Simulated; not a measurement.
## (AlAs)8/(InAs)12 zinc blende (001) superlattice on InP

A (001) superlattice of 8 double layers of AlAs and 12 of InAs (both in the zinc blende type), in-plane lattice that of InP; the cell holds Al8As20In12.

These are PBE (plane waves to 420 eV, PAW) values and carry that method's errors. Spin–orbit coupling is left out; PBE gaps are too small against experiment. Its k-point mesh 7×7×1, Fermi–Dirac width 0.01 eV.

- period: 60.49 Å
- in-plane lattice vector: 4.215 Å
- strain of bulk AlAs held on this lattice, in plane and along the normal: +4.05 %, then -4.01 %
- strain of bulk InAs held on this lattice, in plane and along the normal: -3.66 %, then +3.74 %
- PBE gap of the superlattice over the mesh and listed points off it: under 0.05 eV, a closing that PBE's small gaps can cause

```xyz
40
Lattice="4.2147 0.0000 0.0000 0.0000 4.2147 0.0000 0.0000 0.0000 60.4893" Properties=species:S:1:pos:R:3 pbc="T T T"
Al     0.0000     0.0000     0.1299
As     2.1074     0.0000     1.5079
Al     2.1074     2.1074     2.8849
As     0.0000     2.1074     4.2610
Al     0.0000     0.0000     5.6365
As     2.1074     0.0000     7.0120
Al     2.1074     2.1074     8.3875
As     0.0000     2.1074     9.7631
Al     0.0000     0.0000    11.1386
As     2.1074     0.0000    12.5141
Al     2.1074     2.1074    13.8896
As     0.0000     2.1074    15.2651
Al     0.0000     0.0000    16.6412
As     2.1074     0.0000    18.0182
Al     2.1074     2.1074    19.3962
As     0.0000     2.1074    20.7488
In     0.0000     0.0000    22.3681
As     2.1074     0.0000    23.9709
In     2.1074     2.1074    25.5743
As     0.0000     2.1074    27.1799
In     0.0000     0.0000    28.7837
As     2.1074     0.0000    30.3889
In     2.1074     2.1074    31.9920
As     0.0000     2.1074    33.5964
In     0.0000     0.0000    35.1990
As     2.1074     0.0000    36.8024
In     2.1074     2.1074    38.4049
As     0.0000     2.1074    40.0077
In     0.0000     0.0000    41.6105
As     2.1074     0.0000    43.2130
In     2.1074     2.1074    44.8165
As     0.0000     2.1074    46.4191
In     0.0000     0.0000    48.0234
As     2.1074     0.0000    49.6265
In     2.1074     2.1074    51.2317
As     0.0000     2.1074    52.8356
In     0.0000     0.0000    54.4412
As     2.1074     0.0000    56.0446
In     2.1074     2.1074    57.6474
As     0.0000     2.1074    59.2667
```
